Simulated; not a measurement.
The parent structure is TiAl (space group P4/mmm, No. 123; a = 2.824 Å, c = 4.075 Å; relaxed with 0.1 eV smearing). Axes: x, y, z lie along a, b, c of the conventional cell.

Level of theory: PBE, PAW, 420 eV (spin-orbit coupling left out).

The change: uniaxial strain ε_xx = −1.00 %, all other strain components held at zero; the atoms relax in the strained cell.

Q: How does this affect the energy relative to the base?

A: The energy increases by 1.0 meV/atom.

Q: Estimate the effect on the stress.

A: The stress (xx, yy, zz, yz, xz, xy; compression positive) comes out as (2.0, 0.6, 0.9, 0.0, 0.0, 0.0) GPa.

Stability against distortions was not tested. All final runs are without spin polarisation.
